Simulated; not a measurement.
A self-consistent single point of LaNi2 (Fd-3m, 6 atoms in the cell) with the unnamed code.

Level of theory: PBEsol with spin-orbit coupling, PAW files made with PBE (plane waves; the unnamed code).

```
LaNi2
1.0
    0.00000     3.65314     3.65314
    3.65314     0.00000     3.65314
    3.65314     3.65314     0.00000
La Ni
2 4
Direct
  0.75000   0.75000   0.75000
  0.50000   0.50000   0.50000
  0.12500   0.12500   0.62500
  0.12500   0.62500   0.12500
  0.12500   0.12500   0.12500
  0.62500   0.12500   0.12500
```

Reference input (self-consistent single point, DFT, PBEsol, plane waves, PAW files made with PBE): kpoints.mp_grid.grid = 8 8 8; hamiltonian.xc = pbesol; hamiltonian.pseudopotentials = {kind: paw} (the program's default PAW files); scf.occupations.method = gaussian; scf.occupations.width = 0.272 eV. This run's input differs from it in these lines:

Unnamed-code input:
```diff
@@ -16,3 +16,6 @@
   xc: pbesol
-  pseudopotentials: { paw: { folder: ./paw }, kind: paw }
+  pseudopotentials: { paw: { folder: ./paw }, kind: paw_fr }
+magnetization:
+  noncollinear: true
+  spin_orbit: true
 scf:
```

Output, abridged:

```
SCF iter   1: F=—  HF=-35559.695759 eV  |F-HF|=—  |Δ(HF+E_count)|=         —  Δρ=2.47e-1  dr2=5.51e1  dr2_m=0.00e0 (ungated)  ethr=3.10e-3  |M|=0.00e0 ∫|m|=0.00e0 μB  |m|>n=0.0e0 m-floor=0.0e0 τ_xc=0.0e0  β_m=0.30  ⟨swp⟩=4.7  Hψ=8335  notcnv=0
all-band conjugate gradients solve this SCF's bands
preconditioner: auto → Kerker (q_TF=auto, 2.712 Å⁻¹)
spin=Noncollinear: Kerker preconditioning applied to the charge; magnetization (m_x, m_y, m_z) channels mix plain (no charge-response kernel on spin).
   [... lines left out ...]
SCF iter  12: F=—  HF=-35556.475782 eV  |F-HF|=—  |Δ(HF+E_count)|=   2.33e-8  Δρ=1.16e-5  dr2=1.02e-7  dr2_m=0.00e0 (ungated)  ethr=1.06e-10  |M|=0.00e0 ∫|m|=0.00e0 μB  |m|>n=0.0e0 m-floor=0.0e0 τ_xc=0.0e0  β_m=0.80  ⟨swp⟩=15.4  Hψ=8305  notcnv=0
SCF iter  13: F=-35556.475782 eV  HF=-35556.475782 eV  |F-HF|=2.48e-8  |Δ(HF+E_count)|=   6.45e-9  Δρ=5.97e-6  dr2=2.73e-8  dr2_m=0.00e0 (ungated)  ethr=1.06e-10  |M|=0.00e0 ∫|m|=0.00e0 μB  |m|>n=0.0e0 m-floor=0.0e0 τ_xc=0.0e0  ⟨swp⟩=4.0  Hψ=4912  notcnv=0
SCF 1 converged in 13 iterations: F = -35556.475782 eV  dr2 = 2.73e-8
Magnetization: |M| = 0.0000 μB,  M = (+0.0000, +0.0000, +0.0000) μB
Absolute magnetization: 0.0000 μB (∫|m|)
   [... lines left out ...]
Free energy (F): -35556.475782 eV
Internal energy: -35556.341886 eV  (E = F + TS)
E sigma→0 (E₀):  -35556.408834 eV
Entropy (-TS):   -0.133895 eV (-22.316 meV/atom)
Fermi energy:    16.477058 eV
   [... lines left out ...]
  atom   1  La     0.00000000    -0.00000000    -0.00000000
   [... zero for the other atoms too ...]
--- Stress (GPa, compression-positive) ---
       -3.266609      -0.000000      -0.000000
        0.000000      -3.266609       0.000000
       -0.000000       0.000000      -3.266609
  P = ⅓ Tr σ = -3.2666 GPa (-32.666 kbar)
  The stress holds the Pulay correction. Without it, at fixed plane waves, as pw.x and ABINIT print it: P = -3.3423 GPa
```

The run converged in 13 iterations. No starting moments were set, which holds the magnetization at zero: the zero moments are imposed, and don't show that the ground state is non-magnetic. Against the reference run the pressure moves little (-3.29 to -3.27 GPa).

The starting cell comes from a database of computed structures (which also holds hypothetical and non-ambient phases and stackings), without a prior relaxation at this level. With a pressure of about -3 GPa the cell is away from its equilibrium volume at this level. The unnamed code's pressure includes its estimate of the finite-basis (Pulay) stress.

Cost on one core of a shared machine: roughly 70 s.
